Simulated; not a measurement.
The parent structure is GaSe in the beta-GaS type structure (space group P6_3/mmc, No. 194; a = 3.769 Å, c = 15.964 Å; layered, stacked along the Cartesian z axis). Axes: x lies along a and z along c of the hexagonal cell.

Level of theory: PBE-D3(BJ)/PAW, spin-orbit coupling left out, earlier PAW set.

Strains are applied to the cell and any free atomic positions relax; under biaxial strain the out-of-plane vector relaxes too.

One change was made to it. Results:

```tsv
quantity	base	after
hole mass	0.082 mₑ along c, 1.5 mₑ across (at Γ)	1.5 mₑ along x, 1.6 mₑ along y, 0.086 mₑ along z (at Γ)
pressure (mean of the normal stresses, compression positive)	0.00 GPa	0.35 GPa
```

Task: Which change produced these results?
A) uniaxial strain ε_yy = −0.83 %
B) uniaxial strain ε_yy = +3.09 %
C) biaxial strain −0.88 %, plane normal [001], relaxed out of plane

Result: A, uniaxial strain ε_yy = −0.83 %. For comparison, the hole mass in the other runs: uniaxial strain ε_yy = +3.09 % gives 1.6 mₑ along x, 1.2 mₑ along y, 0.066 mₑ along z (at Γ); biaxial strain −0.88 %, plane normal [001], relaxed out of plane gives 0.091 mₑ out of plane, 1.7 mₑ in plane (at Γ).

The levels and masses belong to the bands next to the band gap. Masses are band curvatures over ±0.01 Å⁻¹ around the edge. Stability against distortions was not tested.
